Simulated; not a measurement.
```yaml
crystal:
  lattice:
    - [3.94120, 0.00000, 0.00000]
    - [0.00000, 3.94120, 0.00000]
    - [0.00000, 0.00000, 27.38976]
  atoms:
    - { symbol: Mg, position: [0.00000, 0.00000, 0.99986] }
    - { symbol: Se, position: [0.50000, 0.50000, 0.00094] }
    - { symbol: Mg, position: [0.50000, 0.50000, 0.10044] }
    - { symbol: Se, position: [0.00000, 0.00000, 0.10044] }
    - { symbol: Mg, position: [0.00000, 0.00000, 0.20102] }
    - { symbol: Se, position: [0.50000, 0.50000, 0.19994] }
    - { symbol: Sc, position: [0.50000, 0.50000, 0.30241] }
    - { symbol: As, position: [0.00000, 0.00000, 0.30102] }
    - { symbol: Sc, position: [0.00000, 0.00000, 0.40107] }
    - { symbol: As, position: [0.50000, 0.50000, 0.40136] }
    - { symbol: Sc, position: [0.50000, 0.50000, 0.50098] }
    - { symbol: As, position: [0.00000, 0.00000, 0.50072] }
    - { symbol: Sc, position: [0.00000, 0.00000, 0.60044] }
    - { symbol: As, position: [0.50000, 0.50000, 0.60044] }
    - { symbol: Sc, position: [0.50000, 0.50000, 0.69990] }
    - { symbol: As, position: [0.00000, 0.00000, 0.70016] }
    - { symbol: Sc, position: [0.00000, 0.00000, 0.79981] }
    - { symbol: As, position: [0.50000, 0.50000, 0.79952] }
    - { symbol: Sc, position: [0.50000, 0.50000, 0.89847] }
    - { symbol: As, position: [0.00000, 0.00000, 0.89986] }
```

Calculation: PBE (plane waves to 420 eV, PAW). No spin–orbit coupling. Its k-point mesh 9×9×2, Fermi–Dirac width 0.05 eV.

Q: This cell holds two materials in layers. Name them, and give its gap.

A: A (001) superlattice of 3 layers of MgSe and 7 of ScAs (both in the rock salt type), in-plane lattice that of BaO; the cell holds Mg3Se3Sc7As7.
strain of bulk MgSe held on this lattice, in plane and along the normal: +1.20 %, then -0.70 %
strain of bulk ScAs held on this lattice, in plane and along the normal: +1.64 %, then -0.57 %
PBE gap of the superlattice by band count: none or nearly none, so that it is metallic at this level
